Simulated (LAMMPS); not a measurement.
Molecular dynamics of SiC (zinc blende), 1000 atoms, at 1300 K and 0 GPa, heated as the crystal.

All values are model results, not measurements: classical MD, pair style edip/multi, file SiC.edip, run in LAMMPS.

Starting crystal:

CSi has the cubic space group F-43m (No. 216), the zinc blende structure, Pearson symbol cF8. Lattice parameters: a = 4.3600 Å, b = 4.3600 Å, c = 4.3600 Å, α = 90.00°, β = 90.00°, γ = 90.00°. Si on 4a is coordinated by 4 C at 1.888 Å (tetrahedral). C on 4d sees 4 Si at 1.888 Å (tetrahedral). (Neighbours: up to the widest gap in distance over summed covalent radii, below 1.35, at either atom.)

Problem. What does the simulation give for the mean frequency of the velocity spectrum?

Solution. mean frequency of the velocity spectrum: 19.7 THz. The crystal stays solid in this run, and each atom keeps its four neighbours of the other element.

Caution: a run this short can hold a crystal over, or a liquid under, the potential's melting point.
